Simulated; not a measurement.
# S on the 1x1 (111) surface of fcc Ag, one in a 1x1 cell, started at the site 'hollow Ag-Ag-Ag over Ag at depth 2.4 Å'

These are PBE (plane waves to 420 eV, PAW) values and carry that method's errors.

Slab: 5 atoms, 7.1 Å thick at the start under the adsorbate (thin: gaps and levels are the slab's own); k 12x12x1, smearing 0.1 eV, dipole-corrected; 2 atoms held, the rest relaxed; start symmetry kept, larger cells not searched; spin-polarised, no spin-orbit, no U, no dispersion correction. The starting moment vanished. At the end it is bonded to 3 Ag. In PBE it is, or lies within 0.03 eV of, the lowest of the starts that converged.

```
Quantity                                                                                                                   Value
--------------------------------------------------------------------------------------  ----------------------------------------
adsorption energy against ⅛ S8(g)                                                                                        0.58 eV
work function of the top face                                                                                            5.74 eV
change of the work function                                                                                              1.30 eV
change of the step from the bottom to the top vacuum level, against the clean slab                                       1.35 eV
energy released by relaxation                                                                                           0.074 eV
height of the binding atom over the mean of the host atoms within 0.3 Å of the top one                                   2.120 Å
magnetic moment of the cell                                                                                              0.00 μB
nearest host atoms of the binding atom                                                  by layer from the top: 2.71, 4.50, 7.08 Å
largest move of a host atom                                                                                               0.02 Å
cost                                                                                     about 190 CPU-seconds (a rough figure)
```

A negative adsorption energy means that the adsorbate is more stable on the surface than in its reference.
